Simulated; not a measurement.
For CaWO4 (I4₁/a, No. 88), LDA (plane waves, PAW) gives:

| Quantity | Value |
|---|---|
| lattice parameter a | 5.152 Å |
| lattice parameter c | 11.013 Å |
| formation enthalpy | -2.964 eV/atom |

Q: What does r²SCAN-D4 (PAW) give for the same quantities?

A: 
- lattice constant a: 5.227 Å (grows by 1.5 %)
- lattice parameter c: 11.294 Å (goes up by 2.6 %)
- formation enthalpy: -2.903 eV/atom (moves by +0.061 eV/atom)

Changes are worked out from the printed values.

Unless a cell is named, each level is at its own relaxed cell (LDA 12.18, r²SCAN-D4 12.86 Å³/atom). In the r²SCAN-D4 runs an interatomic distance lies near a switch of the dispersion term, which can move a relaxed cell. Formation enthalpies are static-lattice 0 K values against fcc Ca, bcc W and O₂ gas.

Levels without +SOC leave out spin–orbit coupling, which shifts energies and cells of such heavy elements.

The program's density-functional and Hartree–Fock values are scalar-relativistic unless marked +SOC, with PAW data made under PBE.
